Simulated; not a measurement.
How the c axis length of PbF4 (I4/mmm, No. 139) moves with the method

No measured value is used here.

**Question.** Put these levels in order of the c axis length that they give for PbF4 (I4/mmm, No. 139), smallest first: LDA, PBE, PBE-D4, r²SCAN+rVV10.

**Answer.** LDA (7.605 Å), r²SCAN+rVV10 (7.719 Å), PBE-D4 (8.164 Å), PBE (8.945 Å)

Density-functional levels without +SOC have no spin–orbit coupling. The program's density-functional and Hartree–Fock values are scalar-relativistic unless marked +SOC, with PAW data made under PBE.
